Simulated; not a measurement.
Worked sum: energy of configuration A over configuration B

Subject: the energy of configuration A over configuration B. The value is E(A) − E(B).

A: a supercell of 72 sites of SiC (4H, P6₃mc) with H off the lattice sites (3 Si at 1.93 Å and 6 C at 2.14–2.29 Å); an odd number of electrons; spin state with PBE: net moment 1.0 μB a cell.

B: a supercell of 72 sites of SiC (4H, P6₃mc) with H off the lattice sites (1 C at 1.12 Å); an odd number of electrons; spin state with PBE: no moments.

Setting: static, neutral cells (PAW) whose structures rest at the PBE level. The program runs with its PAW set soft_1. Other levels take these structures. The lattices are those relaxed with PBE, so at other levels the solids can be strained, which adds to the spread. Larger cells are relaxed from a start prepared with the learned potential CHGNet, on a coarser mesh till forces fall under 0.03 eV/Å, which some starts already meet. A dispersion term (D3(BJ), or D4 for r2SCAN) was computed beside these levels and is taken off wherever the name lacks it. Space groups of crystals are read within 0.01 Å. Spin states are those reached from the starting moments, not proven ground states. Cell A has symmetry P3m1 within 0.02 Å and got no random move, so less symmetric positions, which may lie lower, weren't tried. Cell B has symmetry Cm within 0.02 Å and got no random move, so less symmetric positions, which may lie lower, weren't tried.

Total energies of the cells in eV, at zero smearing width. They compare only within one column; the weights balance every element.

```tsv
cell	atoms	weight	r2SCAN	r2SCAN+D4
A: SiC:H_i	73	+1	-32100.75379	-32109.57098
B: SiC:H_i	73	−1	-32100.10699	-32108.91229
```

r2SCAN: (-32100.75379) − (-32100.10699) = -0.647 eV.

r2SCAN+D4: (-32109.57098) − (-32108.91229) = -0.659 eV.

What follows from the r2SCAN value: With equal degeneracies and no entropy terms, the ratio of A to B in equilibrium is exp(−ΔE/k_BT) with ΔE = -0.647 eV: 7.4×10^10 at 300 K and 1.8×10^3 at 1000 K.
